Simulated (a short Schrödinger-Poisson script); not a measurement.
From a short Schrödinger-Poisson script (our own, NumPy): 1D Poisson equation in equilibrium, electrons quantum, Hartree (BenDaniel-Duke, 12 states a valley, the channel's in-plane mass for all, wave functions ending at the dielectric), parabolic valleys, classical holes, full ionisation, no traps, pinning or gate leakage.

Stack: symmetric double-gate stack, ZrO2 on p-type GaAs, at 300 K.

From the gate side: 8.2 nm ZrO2; 4 nm GaAs, acceptors 5e15 cm⁻³; 8.2 nm ZrO2.

The device is made up for the run: typed textbook-type constants, with dimensions and the other settings drawn at random. ZrO2: permittivity 25, conduction-band edge (eV) 1.47, gap (eV) 5.7, electron mass (mₑ) 0.3. GaAs: permittivity 12.9, conduction-band edge (eV) 0, gap (eV) 1.424, Nv at 300 K (cm⁻³) 9e18.

Channel valleys (confinement mass, in-plane density-of-states mass, number): Γ 0.067, 0.067, 1. At the gates, both at one voltage, the conduction-band edge of layer 1 lies 1.96 eV − eVg above the Fermi level of the channel. Gaps are held at their typed values at every temperature. Mesh 0.03 nm at interfaces.

**Question.** Give the lowest subband against the Fermi level at Vg = 1.2 V (meV); the capacitance of both gates at Vg = 1.2 V (μF/cm²); the gate voltage at 1e11 electrons/cm² (V).

**Answer.** lowest subband against the Fermi level at Vg = 1.2 V (meV): -174; capacitance of both gates at Vg = 1.2 V (μF/cm²): 2.18; gate voltage at 1e11 electrons/cm² (V): 0.80. Above a few 1e12 electrons/cm² a light Γ valley is non-parabolic and upper valleys begin to fill, which the model leaves out.
